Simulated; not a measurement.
A geometry from early in the relaxation of N on the 1x1 (100) surface of rock-salt MgO (cut with top plane Mg + O), one in a 1x1 cell, started at the site 'top O'.

Host crystal: rock-salt MgO, with a band gap (PBE, scalar-relativistic without spin-orbit coupling).

```yaml
crystal:
  lattice:
    - [3.00776, 0.00000, 0.00000]
    - [0.00000, 3.00776, 0.00000]
    - [0.00000, 0.00000, 25.50000]
  atoms:
    - { symbol: Mg, position: [0.50000, 0.50000, 0.37584] }
    - { symbol: O, position: [0.00000, 0.00000, 0.37390] }
    - { symbol: Mg, position: [0.00000, 0.00000, 0.45809] }
    - { symbol: O, position: [0.50000, 0.50000, 0.45846] }
    - { symbol: Mg, position: [0.50000, 0.50000, 0.53999] }
    - { symbol: O, position: [0.00000, 0.00000, 0.54370] }
    - { symbol: Mg, position: [0.00000, 0.00000, 0.62877] }
    - { symbol: O, position: [0.50000, 0.50000, 0.62163] }
    - { symbol: N, position: [0.50000, 0.50000, 0.67862] }
```

Slab: 9 atoms, 6.4 Å thick at the start under the adsorbate (thin: gaps and levels are the slab's own); k 6x6x1, smearing 0.01 eV, dipole-corrected; one frame; start symmetry kept, larger cells not searched; spin-polarised, no spin-orbit, no U, no dispersion correction.

Task: Which of the free atoms feel forces over three tenths of the largest in PBE, and what are they? Held atoms (counted from 1): 1, 2, 3, 4.

Result: 

```csv
atom,Fx (eV/Å),Fy,Fz
O8,0.00,0.00,-2.94
Mg7,0.00,0.00,1.98
N9,0.00,0.00,1.26
```
